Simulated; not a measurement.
GaN: alloy series

Take GaN in the zinc blende structure (space group F-43m, No. 216; a = 4.498 Å) as the base.

The other end (x = 1) is AlN in the zinc blende structure (space group F-43m, No. 216): 10.49 Å³/atom, gap 3.19 eV; this end may not be an ambient phase.

Al replaces a fraction x of Ga; each row is one arrangement (x, atoms in the cell, starting space group or random), fully relaxed.

Levels (PAW): PBEsol (420 eV, spin-orbit coupling left out); HSE06 (420 eV, no SOC).

Band gaps by level, all at the geometries relaxed with PBEsol:

```json
[
 {"case": "base", "PBEsol": "1.70 eV", "HSE06": "3.00 eV"},
 {"case": "x(Al) = 0.25, 8 atoms, I-42m", "PBEsol": "2.27 eV", "HSE06": "3.61 eV"},
 {"case": "x(Al) = 0.25, 8 atoms, Cm", "PBEsol": "2.20 eV", "HSE06": "(withheld)"},
 {"case": "x(Al) = 0.25, 8 atoms, R3m", "PBEsol": "2.10 eV", "HSE06": "(withheld)"},
 {"case": "x(Al) = 0.667, 6 atoms, P3m1", "PBEsol": "2.93 eV", "HSE06": "(withheld)"},
 {"case": "x(Al) = 0.75, 8 atoms, P-43m", "PBEsol": "3.32 eV", "HSE06": "(withheld)"}
]
```

Task: Complete the table.

Result: 
- x(Al) = 0.25, 8 atoms, Cm, HSE06: 3.52 eV
- x(Al) = 0.25, 8 atoms, R3m, HSE06: 3.42 eV
- x(Al) = 0.667, 6 atoms, P3m1, HSE06: 4.24 eV
- x(Al) = 0.75, 8 atoms, P-43m, HSE06: 4.62 eV

Single points use the geometry relaxed with PBEsol. Each cell is one ordered arrangement of few atoms, which overstates ordering effects compared with a random alloy. No phonon test of stability was made. This is not the structure that GaN has at room temperature and ambient pressure. This is not the structure that AlN has at room temperature and ambient pressure.
